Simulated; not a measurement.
# What uniaxial strain ε_xx = +3.00 % does to InAgTe2

Consider InAgTe2 in the chalcopyrite structure (space group I-42d, No. 122; a = 6.569 Å, c = 12.999 Å). Axes: x, y, z lie along a, b, c of the conventional cell.

Perturbation: the cell is stretched by 3.00 % along x with no lateral relaxation; the atoms relax in the strained cell.

All numbers come from PBE/PAW, no spin-orbit coupling. k-mesh 7×7×7 (Γ-centred); smearing 0.05 eV (Fermi–Dirac).

```tsv
quantity	base	changed	shift
volume per atom	35.06 Å³	36.11 Å³	+1.05 Å³
space group	I-42d (No. 122)	I2_12_12_1 (No. 24)	–
energy relative to the base (free energy F)	0 meV/atom	+4.5 meV/atom	+4.5 meV/atom
pressure (mean of the normal stresses, compression positive)	0.0 GPa	-1.0 GPa	-1.0 GPa
band gap (uncertain: the Fermi level lies in a band; the base alone)	0.05 eV	zero	–
largest internal atomic displacement	–	0.019 Å	–
stress (xx, yy, zz, yz, xz, xy; compression positive) (rough)	–	(-1.4, -0.8, -0.8, 0.0, 0.0, 0.0) GPa	–
```

Without a gap, meshes like the base's 7×7×7 leave anisotropic stresses uncertain by several tenths of a GPa, and small strain energies with them. Spin-orbit coupling, missing from the scalar runs, can matter with Te. No phonon test of stability was made. All final runs are without spin polarisation. Gaps under 0.05 eV, about the width of the smearing, are given as zero. A zero or small gap of InAgTe2 can be the functional's error rather than a property of the material.
